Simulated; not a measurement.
ZnSe in the zinc blende type, held in plane at the (001) lattices named and relaxed along the normal at PBE; compressive side. Left out are strains over 5 %, unequal in-plane strains and gaps under 0.1 eV.

Levels used, each named beside its values: PBE (plane waves to 420 eV, PAW); HSE06 (plane waves to 420 eV, PAW). Geometries and values that name no level are of the first. Scalar-relativistic, without spin–orbit coupling; PBE gaps are too small against experiment. HSE06 ran on meshes of its own (5×5×4); its edges and gaps are taken over the mesh and over extra points off it, mostly where PBE has its edges.

```csv
in-plane lattice of,in-plane strain (%),HSE06 gap (eV)
BeTe -3 %,-4.160,2.27
GaP,-3.940,2.27
ZnS +2 %,-3.140,2.27
ZnSe -3 %,-2.990,2.28
Ge -3 %,-2.430,2.28
BeTe -1 %,-2.190,2.27
ZnSe -2 %,-1.990,2.27
Ge -2 %,-1.420,2.27
BeTe,-1.200,2.27
MgS,-0.6000,2.27
Ge -1 %,-0.4200,2.26
BeTe +1 %,-0.2100,2.26
```

Does y = a + b x describe these rows, with x the second column and y the third?

The values span 0.02 only, too little against their rounding to fit.
